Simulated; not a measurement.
# Mg2Ge, response to strain

Consider Mg2Ge in the anti-fluorite structure (space group Fm-3m, No. 225; a = 6.421 Å). Axes: x, y, z lie along the cube axes.

Strains are applied to the cell and any free atomic positions relax; under biaxial strain the out-of-plane vector relaxes too; under stress the whole cell relaxes.

Level of theory: PBE, PAW, 420 eV (no spin-orbit coupling), earlier PAW set.

Task: Only one of these has no band gap. Which?
(A) biaxial strain +0.69 %, plane normal [001], relaxed out of plane
(B) isotropic strain −0.76 %
(C) isotropic strain −3.12 %
(D) uniaxial stress, 3 GPa tension along z
(E) strain tensor (xx, yy, zz, yz, xz, xy) = (−0.14, +1.18, +1.03, −1.09, +0.08, +1.85) %

Result: E, strain tensor (xx, yy, zz, yz, xz, xy) = (−0.14, +1.18, +1.03, −1.09, +0.08, +1.85) %. Computed: strain tensor (xx, yy, zz, yz, xz, xy) = (−0.14, +1.18, +1.03, −1.09, +0.08, +1.85) %: zero; uniaxial stress, 3 GPa tension along z: 0.08 eV; isotropic strain −3.12 %: 0.08 eV; biaxial strain +0.69 %, plane normal [001], relaxed out of plane: 0.12 eV; isotropic strain −0.76 %: 0.15 eV

The mesh was chosen for an insulator and is coarse for the gapless case. Beyond what the load breaks, stability against distortions was not tested. All final runs are without spin polarisation. The zero or small gap of Mg2Ge can change with the level of theory.
